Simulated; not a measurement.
# Cu3N under a change: x(Zn) = 0.667, 8 atoms, P4_2/mmc

The parent structure is Cu3N (space group Pm-3m, No. 221; a = 3.7649 Å).

The other end (x = 1) is Zn3N (space group Pm-3m, No. 221; a hypothetical phase, not in the database extracts checked): 16.82 Å³/atom, gap zero; this end may not be an ambient phase.

One thing is altered: a fraction x = 0.667 of the Cu sites is given to Zn, ordered in a cell of 8 atoms (starting symmetry P4_2/mmc) and fully relaxed.

Computed with plane-wave PAW DFT at the PBEsol level (unnamed code 420 eV), spin-orbit coupling left out. k-mesh 12×12×6 (Γ-centred); smearing 0.05 eV (Fermi–Dirac), for the changed cell.

* **Volume per atom**: 15.78 Å³ (base 13.34 Å³)
* **Density**: 5.48 g/cm³ (base 6.37 g/cm³)
* **Shortest interatomic distance**: 1.920 Å (base 1.882 Å)
* **Band gap**: zero (base zero)
* **Mixing energy**: +0.04 eV/atom (to 0.01 eV only: unlike meshes or grids) (against an end that may be hypothetical)
* **Deviation of the volume from the linear (Vegard-type) interpolation**: +0.8 %
* **Mean first-shell distances**: Cu–N 1.920 Å (end compound 1.882 Å), Zn–N 2.030 Å (end compound 2.033 Å)

Final structure:

```
CELL_PARAMETERS angstrom
      3.84058     0.00000     0.00000
      0.00000     3.84058     0.00000
      0.00000     0.00000     8.55718
ATOMIC_POSITIONS crystal
  N  0.00000 0.00000 0.00000
  N  0.00000 0.00000 0.50000
  Zn 0.50000 0.00000 0.00000
  Cu 0.50000 0.00000 0.50000
  Zn 0.00000 0.00000 0.25000
  Zn 0.00000 0.00000 0.75000
  Cu 0.00000 0.50000 0.00000
  Zn 0.00000 0.50000 0.50000
```

These are small ordered cells, not random alloys; other orderings at the same x differ. No phonon test of stability was made. The final runs are not spin-polarised. An odd electron count without spin: Zn3N. Zn3N has a high density of states at the Fermi level and may be magnetic at this level. Gaps under 0.05 eV, about the width of the smearing, are given as zero. A zero or small gap of Cu3N can be the functional's error rather than a property of the material.
